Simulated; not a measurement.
CoPtO2, pressure series

Consider CoPtO$_{2}$ (space group R-3m, No. 166; a = 2.809 Å, c = 17.711 Å (hexagonal axes); non-magnetic).

Cell and atoms are relaxed at each pressure.

Level of theory: PBEsol (PAW, no spin-orbit coupling).

```csv
case,lattice parameter a,c/a ratio
base,280.9 pm,6.305
pressure −2 GPa,281.8 pm,6.293
pressure −1 GPa,281.4 pm,6.299
pressure 0.3 GPa,280.8 pm,6.306
pressure 0.7 GPa,280.6 pm,6.309
pressure 1.5 GPa,280.3 pm,6.313
pressure 3 GPa,279.6 pm,6.322
pressure 5 GPa,278.8 pm,6.333
pressure 7.5 GPa,277.8 pm,6.346
pressure 10 GPa,276.8 pm,6.358
```

Load acts through the strain it causes; cell and atoms are relaxed under it. Whether these cells are dynamically stable was not tested. Competing high-pressure phases were not computed. Starting moments died away, wholly or in part, for the base; another magnetic solution may exist. No Hubbard U is applied and the magnetic state is the run's own (CoPtO2 not spin-polarised; CoPtO2 non-magnetic); small cells can't hold the antiferromagnetic order that many such compounds have, so gaps and moments can be off. The base started in P1 and relaxed to R-3m at this level. All final runs are without spin polarisation. An odd electron count without spin: CoPtO2.
